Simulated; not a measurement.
Level of theory: PBE (plane waves to 420 eV, PAW).

Planar average of the electrostatic potential across the slab, in eV from the Fermi level, for a constructed model of the (111) surface of fcc Rh, (√3x√3)R30° layer of Ga, one a cell, on the site that continues the host's stacking (bottom of the slab: a bare face, its two planes held):

(z (Å), V (eV)): (3.83, 5.16); (4.13, 5.16); (4.42, 5.15); (4.72, 5.15); (5.01, 5.14); (5.31, 5.12); (5.60, 5.07); (5.90, 4.97); (6.19, 4.75); (6.49, 4.27); (6.78, 3.20); (7.08, 0.78); (7.38, -6.16); (7.67, -17.26); (7.96, -24.82); (8.26, -23.97); (8.55, -15.29); (8.85, -4.74); (9.14, -0.37); (9.44, -2.77); (9.73, -12.22); (10.03, -22.32); (10.32, -25.81); (10.62, -20.70); (10.91, -10.05); (11.21, -1.93); (11.50, -1.16); (11.80, -7.60); (12.09, -18.47); (12.39, -25.35); (12.68, -23.83); (12.98, -14.80); (13.27, -4.43); (13.57, -0.45); (13.86, -2.97); (14.16, -12.48); (14.46, -22.47); (14.75, -25.76); (15.04, -20.40); (15.34, -9.70); (15.63, -1.76); (15.93, -1.10); (16.22, -7.57); (16.52, -18.46); (16.81, -25.34); (17.11, -23.84); (17.40, -14.82); (17.70, -4.43); (17.99, -0.42); (18.29, -3.10); (18.58, -12.80); (18.88, -22.62); (19.18, -25.51); (19.47, -19.67); (19.77, -8.84); (20.06, -1.04); (20.36, 0.44); (20.65, -0.03); (20.95, -0.52); (21.24, -0.53); (21.54, 0.17); (21.83, 1.61); (22.12, 3.02); (22.42, 3.68); (22.71, 4.00); (23.01, 4.16); (23.30, 4.23); (23.60, 4.27); (23.89, 4.29); (24.19, 4.30); (24.48, 4.30); (24.78, 4.30); (25.07, 4.30); (25.37, 4.30)

Set-up: 19 atoms, 13.3 Å thick at the start with caps and adatoms (thin: gaps and levels are the slab's own); mesh 9x9x1; 0.1 eV smearing; dipole correction on; 6 atoms held, the rest relaxed; start symmetry kept, larger cells not searched; no spin, no spin-orbit, no U. It is one candidate, not shown to be the stable structure of the face.

Q: The surface cell has an area of 19.06 Å². What dipole along the normal does the step between the two vacuum levels imply?

A: the top vacuum level lies 0.85 eV below the bottom one; p = −ε₀ A ΔV (ε₀ = 0.005526 e/(V·Å)) gives 0.09 e·Å a cell.
